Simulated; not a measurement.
# Worked example: self-consistent single point of CsTiMnOF5 (Imma, 18 atoms in the cell) in the unnamed code

Method of the run: PBEsol, default PAW files made with PBE (plane waves; the unnamed code).

The input file:

Unnamed-code input:
```yaml
# CsTiMnOF5
crystal:
  lattice:
    - [6.592761, -3.697570, 0.000000]
    - [6.592761, 3.697570, 0.000000]
    - [-4.421913, 0.000000, 6.225182]
  atoms:
    - { symbol: Cs, position: [0.120190, 0.120190, 0.870190] }
    - { symbol: Cs, position: [0.879810, 0.879810, 0.129810] }
    - { symbol: Ti, position: [0.500000, 0.000000, 0.500000] }
    - { symbol: Ti, position: [0.000000, 0.500000, 0.500000] }
    - { symbol: Mn, position: [0.500000, 0.500000, 0.000000], spin: 4.0 }
    - { symbol: Mn, position: [0.500000, 0.500000, 0.500000], spin: 4.0 }
    - { symbol: O, position: [0.774270, 0.774270, 0.524270] }
    - { symbol: O, position: [0.225730, 0.225730, 0.475730] }
    - { symbol: F, position: [0.581560, 0.581560, 0.831560] }
    - { symbol: F, position: [0.418440, 0.418440, 0.168440] }
    - { symbol: F, position: [0.398720, 0.845860, 0.190240] }
    - { symbol: F, position: [0.601280, 0.154140, 0.809760] }
    - { symbol: F, position: [0.154140, 0.601280, 0.809760] }
    - { symbol: F, position: [0.845860, 0.398720, 0.190240] }
    - { symbol: F, position: [0.398710, 0.845870, 0.554340] }
    - { symbol: F, position: [0.601290, 0.154130, 0.445660] }
    - { symbol: F, position: [0.154130, 0.601290, 0.445660] }
    - { symbol: F, position: [0.845870, 0.398710, 0.554340] }
basis:
  ecutwfc: 420.0 eV
kpoints:
  mp_grid:
    grid: [3, 3, 3]
hamiltonian:
  xc: pbesol
  pseudopotentials:
    kind: paw
magnetization:
  spin_polarized: true
scf:
  occupations:
    method: gaussian
    width: 0.02 eV
output:
  forces: true
  eigenvalues: true
  stress: true
```

Output, abridged:

```
WARN 4 symmetry operations that the atoms keep within the bar at which the run's group was sought (crystal.symmetry.tolerance 1.0e-5, or twice it) were not …
WARN dft: RAYON_NUM_THREADS=1 ignored (pool sized by the plan → 1); use --threads N
Pseudopotentials: kind: paw
Pseudopotential: Cs, paw, valence charge 9
Pseudopotential: Ti, paw, valence charge 12
Pseudopotential: Mn, paw, valence charge 15
Pseudopotential: O, paw, valence charge 6
Pseudopotential: F, paw, valence charge 7
Crystal: 18 atoms, lattice volume = 303.505 Å³
Basis set: ecut = 420 eV, 5937 PW (Γ), exchange–correlation on 108×108×108 points (8 copies of the dense FFT grid, shifted against one another)
Bands: 99, of which v1, the nominal top of the filled ones, is band 77 counted from 1 (76 counted from 0)
Symmetry: 4 space group operations
Space group: C2/m (ITA 12), of the structure as read, at distance tolerance 6.7e-5 Å
Magnetic group: BNS 12.58 (UNI 65), of the structure as read, at distance tolerance 6.7e-5 Å
k-points: 10 of 27
PAW frozen core: Cs, regenerated for the run's functional, and the local potential with it
PAW frozen core: Ti, regenerated for the run's functional, and the local potential with it
PAW frozen core: Mn, regenerated for the run's functional, and the local potential with it
PAW frozen core: O, regenerated for the run's functional, and the local potential with it
PAW frozen core: F, regenerated for the run's functional, and the local potential with it
Initial density: superposition of atomic densities (chi_scale 0.1, normalization cell, long waves kept (reshape's long-wave potential 0.04 eV rms))
Starting moments: Σ|m| = 8 μB on 2 of 18 sites
Initial wavefunctions: pseudopotential atomic-orbital guess
Eigensolver: davidson
Functional: x = pbesol(κ = 0.804, μ = 0.12345679012345678), c = pbesol(β = 0.046)
SCF iter   1: F=—  HF=-33026.439031 eV  |F-HF|=—  |Δ(HF+E_count)|=         —  Δρ=1.28e-1 (↑1.24e-1 ↓1.28e-1)  dr2=1.84e2  dr2_m=8.08e-1  M=9.203 μB ∫|m|=9.203 μB  β_m=0.30  ethr=3.10e-3  ⟨swp⟩=5.0  Hψ=6975  notcnv=0  defer=98
Mixer restart at iter 1: flushing history
all-band conjugate gradients solve this SCF's bands
preconditioner: auto → Kerker (q_TF=auto, 2.437 Å⁻¹)
spin=Collinear: Kerker preconditioning applied to the charge; magnetization (m = ρ↑ − ρ↓) channel mixes plain (no charge-response kernel on spin).
SCF iter   2: F=—  HF=-33005.721833 eV  |F-HF|=—  |Δ(HF+E_count)|=    2.07e1  Δρ=5.06e-2 (↑5.06e-2 ↓2.45e-2)  dr2=1.27e1  dr2_m=2.43e0  M=10.000 μB ∫|m|=10.003 μB  β_m=0.32  ethr=3.10e-3  ⟨swp⟩=3.9  Hψ=4709  notcnv=0  defer=266
   [... lines left out ...]
SCF iter  20: F=—  HF=-33001.821430 eV  |F-HF|=—  |Δ(HF+E_count)|=   3.98e-6  Δρ=2.41e-5 (↑1.00e-5 ↓2.41e-5)  dr2=1.06e-6  dr2_m=6.74e-7  M=0.000 μB ∫|m|=9.776 μB  β_m=0.82  ethr=1.42e-8  ⟨swp⟩=2.0  Hψ=3099  notcnv=0  defer=360
SCF iter  21: F=—  HF=-33001.821431 eV  |F-HF|=—  |Δ(HF+E_count)|=   8.24e-7  Δρ=8.54e-6 (↑8.54e-6 ↓5.98e-6)  dr2=3.65e-7  dr2_m=5.70e-8  M=0.000 μB ∫|m|=9.776 μB  β_m=0.83  ethr=6.89e-10  ⟨swp⟩=2.0  Hψ=3404  notcnv=0  defer=360
SCF iter  22: F=—  HF=-33001.821431 eV  |F-HF|=—  |Δ(HF+E_count)|=   7.75e-8  Δρ=4.06e-6 (↑3.69e-6 ↓4.06e-6)  dr2=1.44e-7  dr2_m=1.23e-9  M=0.000 μB ∫|m|=9.776 μB  β_m=0.73  ethr=2.37e-10  ⟨swp⟩=2.0  Hψ=3195  notcnv=0  defer=360
SCF iter  23: F=-33001.821431 eV  HF=-33001.821431 eV  |F-HF|=9.79e-9  |Δ(HF+E_count)|=   1.07e-8  Δρ=2.47e-6 (↑7.14e-7 ↓2.47e-6)  dr2=2.08e-8  dr2_m=3.37e-9  M=0.000 μB ∫|m|=9.776 μB  ethr=6.49e-11  ⟨swp⟩=11.8  Hψ=9945  notcnv=0
SCF 1 converged in 23 iterations: F = -33001.821431 eV  dr2 = 2.08e-8
WARN: the starting moments were not kept: 1 of 2 ended reversed and 1 kept their direction, counting a site from 0.1 μB …
this state was not tested for a lower state beside it, because too few of the mixer's solves of this state at the end of the SCF gave a reading for the test …
SCF converged after 23 iterations
Magnetization: 0.0000 μB (77.0000 up, 77.0000 down)
Absolute magnetization: 9.7862 μB (∫|ρ↑−ρ↓|, with the PAW one-centre terms)
Spin contamination: 4.9792 ħ² per cell (⟨S²⟩ above its minimum at these occupations)
Per-site moments (μB) at R_I (Å): [(3.3911706331194434e-8, 1.3092193706124997), (3.391170619942395e-8, 1.3092193706124997), (4.814440340750953e-6, 0.770179690839617), (4.814440341721556e-6, 0.770179690839617), (4.133633322305558, [...]
Free energy (F): -33001.821431 eV
Harris-Foulkes:  -33001.821431 eV  (|F-HF|=9.79e-9)
Internal energy: -33001.821431 eV  (E = F + TS)
E sigma→0 (E₀):  -33001.821431 eV
Fermi energy:    5.846613 eV
--- Per-component energies (eV) ---
  E_band       = -1757.991023
  E_kinetic    = 3823.047900
  E_local      = -18372.687029  (includes V_loc(G=0)·N_el)
  E_nonlocal   = 1417.807152
  E_hartree    = 7535.597839
  E_xc         = -1686.561646
  E_vxc        = -1972.942388  (∫ρ·V_xc dr)
  E_paw        = -16804.082237  (= ΣΔE_a)
  E_vpaw       = -1724.441420  (= ΣTr[D̂ρ^β])
  E_aug_tail   = 0.025430  (compensation charges beyond the density's cutoff)
   [... lines left out ...]
  max |Σ_I F_I| component: 1.39e-17 eV/Å
--- Stress (GPa, compression-positive) ---
       -3.786798       0.000000       0.203221
        0.000000      -4.015529       0.000000
        0.203221       0.000000      -3.929772
  P = ⅓ Tr σ = -3.9107 GPa (-39.107 kbar)
  The stress holds the Pulay correction. Without it, at fixed plane waves, as pw.x and ABINIT print it: P = -4.4251 GPa
--- Band table (eV; the first three rows and the last of 20) ---
  k-point 0 ↑: bands = ["-75.1456", "-70.1765", "-52.5935", "-52.5908", "-44.0837", "-44.0447", "-43.9758", "-39.2111", "-39.1583", "-39.0936", "-29.0740", "-29.0688", "-29.0569", "-29.0514", "-28.9183", "-28.8072", "-18.2474", "-18.0819", [...]
  k-point 1 ↑: bands = ["-75.1456", "-70.1765", "-52.5935", "-52.5908", "-44.0837", "-44.0447", "-43.9758", "-39.2111", "-39.1583", "-39.0936", "-29.0742", "-29.0687", "-29.0569", "-29.0514", "-28.9183", "-28.8072", "-18.1897", "-18.1211", [...]
  k-point 2 ↑: bands = ["-75.1456", "-70.1765", "-52.5928", "-52.5915", "-44.0837", "-44.0447", "-43.9758", "-39.2111", "-39.1582", "-39.0936", "-29.0727", "-29.0701", "-29.0555", "-29.0528", "-28.8909", "-28.8354", "-18.2037", "-18.1109", [...]
  k-point 9 ↓: bands = ["-75.1456", "-70.1766", "-52.5928", "-52.5915", "-44.0837", "-44.0447", "-43.9758", "-39.2111", "-39.1583", "-39.0936", "-29.0729", "-29.0700", "-29.0555", "-29.0527", "-28.8909", "-28.8354", "-18.1607", "-18.1387", [...]
```

The run converged in 23 iterations.

The starting cell comes from a database of computed structures (which also holds hypothetical and non-ambient phases and stackings), without a prior relaxation at this level. The magnetic order is the one reached from the typed start; others were not searched systematically. The program warned that a starting moment was not kept. With a pressure of about -4 GPa the cell is away from its equilibrium volume at this level. The unnamed code's pressure includes its estimate of the finite-basis (Pulay) stress. Without the estimate this run gives -4.43 GPa.

Cost on one core of a shared machine: roughly 2 min.
